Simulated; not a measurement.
We consider In2Si2O7 (Fd-3m, No. 227, 22 atoms in the cell; start mp-19784), described by HSE06 (plane waves, PAW).

Numerical settings: plane-wave cutoff 460 eV, 4×4×4 k mesh, Fermi–Dirac smearing 0.01 eV, scalar-relativistic PAW data made under PBE.

Cell (relaxed with PBEsol):

Space group Fd-3m, origin choice 1 (No. 227); a = b = c = 9.447 Å, α = β = γ = 90.00°

```tsv
atom	site	symmetry	x	y	z
In	16d	.-3m	0.6250	0.6250	0.6250
Si	16c	.-3m	0.1250	0.1250	0.1250
O	48f	2.mm	0.0000	0.0000	0.1964
O	8b	-43m	0.5000	0.5000	0.5000
```
(The calculation used a cell of 22 atoms; values per cell refer to that cell.)

Task: Predict the band gap and smallest direct gap on the k points sampled.

Result: 
band gap: 3.69 eV (on the SCF k mesh)
smallest direct gap on the k points sampled: 4.19 eV

Note: cell and atoms aren't relaxed at this level (largest force component 0.05 eV/Å, pressure -3.0 GPa).

Spin–orbit coupling is not included.

Computed values are for the static lattice.

It cost very roughly 7 core-minutes of CPU time.

A start named mp-… is a Materials Project structure, which need not be a measured phase.
